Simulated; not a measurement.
Base system: ZnF2 in the rutile structure (space group P4_2/mnm, No. 136).

```yaml
crystal:
  lattice:
    - [4.80114, 0.00000, 0.00000]
    - [0.00000, 4.80114, 0.00000]
    - [0.00000, 0.00000, 3.17490]
  atoms:
    - { symbol: Zn, position: [0.00000, 0.00000, 0.00000] }
    - { symbol: Zn, position: [0.50000, 0.50000, 0.50000] }
    - { symbol: F, position: [0.30440, 0.30440, 0.00000] }
    - { symbol: F, position: [0.80440, 0.19560, 0.50000] }
    - { symbol: F, position: [0.19560, 0.80440, 0.50000] }
    - { symbol: F, position: [0.69560, 0.69560, 0.00000] }
```

Cartesian axes are those of the cell as printed.

The values are results of plane-wave PAW DFT at the PBE level (unnamed code 420 eV), spin-orbit coupling left out, not measurements.

Before the change:

| Quantity | Value |
|---|---|
| Electron mass | 0.41 mₑ along c, 0.45 mₑ across (at Γ) |
| Band gap | 3.52 eV |
| Smallest direct gap | 3.53 eV |

Perturbation: tensor shear ε_xz = +1.33 % (engineering shear γ = 0.0266), atoms relaxed at fixed cell.

Question: What happens to the electron mass?

Answer: The electron mass becomes 0.41 mₑ along z, 0.45 mₑ across (at Γ) (base: 0.41 mₑ along c, 0.45 mₑ across (at Γ)).

Question: Estimate the effect on the stress.

Answer: The stress (xx, yy, zz, yz, xz, xy; compression positive) is (0.04, 0.03, 0.02, 0.00, -0.84, 0.00) GPa.

Question: Predict the new band gap.

Answer: The band gap drops by 0.036 eV, from 3.52 eV to 3.49 eV.

Question: Predict the new smallest direct gap.

Answer: The smallest direct gap is nearly the same (3.53 eV against 3.52 eV).

The cells carry an imposed strain or load. Masses are band curvatures over ±0.01 Å⁻¹ around the edge. Whether these cells are dynamically stable was not tested.
